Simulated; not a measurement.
Consider TiO₂ in the anatase structure (space group I4_1/amd, No. 141; a = 3.770 Å, c = 9.555 Å).

Structures relaxed with PBEsol (plane waves to 420 eV, PAW, no spin-orbit coupling), earlier PAW set.

Base:

Simulated powder pattern, Cu Kα, λ = 1.54184 Å (kinematic, ideal powder, no thermal factors, no anomalous dispersion; the 10 strongest lines at most, above 2 %, up to 2θ = 90°):

```csv
2θ (°),I/Imax (%),hkl
25.40,100,(101)
37.65,21,(004)
38.68,7.1,(112)
48.28,29,(200)
53.78,19,(105)
55.34,18,(211)
62.80,15,(204)
68.65,6.8,(116)
70.68,7.4,(220)
75.15,12,(215)
```

The change: Te takes the place of O on all its sites, then cell and atoms are relaxed.

Question: How do the reflections move or split?

Answer: 
Simulated powder pattern, Cu Kα, λ = 1.54184 Å (kinematic, ideal powder, no thermal factors, no anomalous dispersion; the 10 strongest lines at most, above 2 %, up to 2θ = 90°):

```tsv
2θ (°)	I/Imax (%)	hkl
28.76	100	(112)
33.03	78	(200)
33.92	34	(004)
47.41	28	(220)
48.07	50	(204)
56.40	30	(312)
57.56	12	(116)
59.56	26	(224)
78.94	12	(420)
88.76	17	(424)
```

The indices refer to each structure's own conventional cell; one index is shown for lines that coincide.

No phonon test of stability was made. As relaxed here, TiTe2 is a hypothetical phase, not in the database extracts checked. The final runs are not spin-polarised. TiTe2 changed shape or symmetry markedly on relaxing and may have left the parent's structure type. TiTe2 has a high density of states at the Fermi level and may be magnetic at this level.

The program is a code for electronic structure.
